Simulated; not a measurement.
Worked example: self-consistent single point of KRb3 (P1, 4 atoms in the cell) in the unnamed code.

Computed with LDA (PW92), PAW files made with PBE (plane waves; the unnamed code).

```
KRb3
1.0
    7.14149     0.00000     0.00000
    0.00000     7.14149     0.00000
    0.00000     0.00000     7.14149
K Rb
1 3
Direct
  0.98927   0.00356   0.00897
  0.01061   0.49940   0.48530
  0.49324   0.99526   0.49963
  0.50688   0.50179   0.00611
```

Reference input (self-consistent single point, DFT, PBEsol, plane waves, PAW files made with PBE): basis.ecutwfc = 30.9 Ry; kpoints.mp_grid.grid = 3 3 3; hamiltonian.xc = pbesol; hamiltonian.pseudopotentials = {kind: paw} (the program's default PAW files); scf.occupations.method = fermi_dirac; scf.occupations.width = 0.0037 Ry. This run's input differs from it in these lines:

Unnamed-code input:
```diff
@@ -15,3 +15,3 @@
 hamiltonian:
-  xc: pbesol
+  xc: lda
   pseudopotentials: { paw: { folder: ./paw }, kind: paw }
```

Output, abridged:

```
SCF iter   1: F=—  HF=-11008.352446 eV  |F-HF|=—  |Δ(HF+E_count)|=         —  Δρ=3.19e-3  dr2=7.53e-2  ethr=3.10e-3  ⟨swp⟩=6.4  Hψ=1442  notcnv=0
all-band conjugate gradients solve this SCF's bands
preconditioner: auto → Resta (q_TF=auto, 1.855 Å⁻¹)
SCF iter   2: F=—  HF=-11008.333525 eV  |F-HF|=—  |Δ(HF+E_count)|=   1.89e-2  Δρ=1.89e-3  dr2=3.16e-2  ethr=2.09e-4  ⟨swp⟩=2.0  Hψ=454  notcnv=0
   [... lines left out ...]
SCF iter   4: F=—  HF=-11008.322358 eV  |F-HF|=—  |Δ(HF+E_count)|=   1.01e-4  Δρ=1.12e-4  dr2=7.30e-5  ethr=4.28e-6  ⟨swp⟩=1.0  Hψ=308  notcnv=0
SCF iter   5: F=—  HF=-11008.322573 eV  |F-HF|=—  |Δ(HF+E_count)|=   2.15e-4  Δρ=2.78e-5  dr2=6.70e-6  ethr=2.03e-7  ⟨swp⟩=3.0  Hψ=563  notcnv=0
SCF iter   6: F=—  HF=-11008.322576 eV  |F-HF|=—  |Δ(HF+E_count)|=   3.38e-6  Δρ=8.70e-6  dr2=8.14e-7  ethr=1.86e-8  ⟨swp⟩=2.0  Hψ=337  notcnv=0
SCF iter   7: F=-11008.322577 eV  HF=-11008.322577 eV  |F-HF|=1.33e-8  |Δ(HF+E_count)|=   4.86e-7  Δρ=2.49e-6  dr2=3.01e-8  ethr=2.78e-10  ⟨swp⟩=7.9  Hψ=1497  notcnv=0
SCF 1 converged in 7 iterations: F = -11008.322577 eV  dr2 = 3.01e-8
Free energy (F): -11008.322577 eV
Internal energy: -11008.275215 eV  (E = F + TS)
E sigma→0 (E₀):  -11008.298896 eV
Entropy (-TS):   -0.047362 eV (-11.840 meV/atom)
Fermi energy:    1.457608 eV
--- Forces (eV/Å), atoms counted from 1 ---
  atom   1  K      0.01648658    -0.00479569    -0.02395618
  atom   2  Rb    -0.02191082    -0.00119571     0.03711896
  atom   3  Rb     0.01370313     0.01106986     0.01397575
  atom   4  Rb    -0.00827968    -0.00507800    -0.02713342
--- Stress (GPa, compression-positive) ---
       -0.473753       0.000911       0.001605
        0.000911      -0.468541       0.002025
        0.001605       0.002025      -0.477040
  P = ⅓ Tr σ = -0.4731 GPa (-4.731 kbar)
  The stress holds the Pulay correction. Without it, at fixed plane waves, as pw.x and ABINIT print it: P = -0.4739 GPa
```

The run converged in 7 iterations. Against the reference run the pressure goes from -0.21 to -0.47 GPa and the largest force goes from 0.055 to 0.043 eV/Å.

The starting cell comes from a database of computed structures (which also holds hypothetical and non-ambient phases and stackings), without a prior relaxation at this level. Its atoms were displaced at random from the sites of space group no. 221. The unnamed code's pressure includes its estimate of the finite-basis (Pulay) stress.
